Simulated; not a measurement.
Base system: BN (space group P6_3/mmc, No. 194; a = 2.5005 Å, c = 6.4117 Å; layered, stacked along the Cartesian z axis). Axes: x lies along a and z along c of the hexagonal cell.

All numbers come from PBEsol-D3(BJ) (PAW, no SOC).

For the base:

- Band gap: 4.08 eV
- Pressure: 0.00 GPa
- Shortest interatomic distance: 1.444 Å
- Smallest direct gap: 4.49 eV
- Gap character: indirect, near K → M

One thing is altered: biaxial strain +2.40 %, plane normal [001], relaxed out of plane (Cartesian); in-plane vectors clamped, the third vector and the atoms free.

Task: What happens to the band gap?

Result: The band gap drops by 0.12 eV (4.08 eV → 3.96 eV).

Task: What happens to the pressure?

Result: The pressure (mean of the normal stresses, compression positive) goes from zero to -16.10 GPa.

Task: Predict the new shortest interatomic distance.

Result: The shortest interatomic distance grows by 0.0346 Å (1.444 Å → 1.478 Å).

Task: Estimate the effect on the smallest direct gap.

Result: The smallest direct gap shrinks by 0.19 eV, from 4.49 eV to 4.30 eV.

Gaps are Kohn–Sham eigenvalue differences; semilocal functionals usually give less than the measured gap. Stability against distortions was not tested.
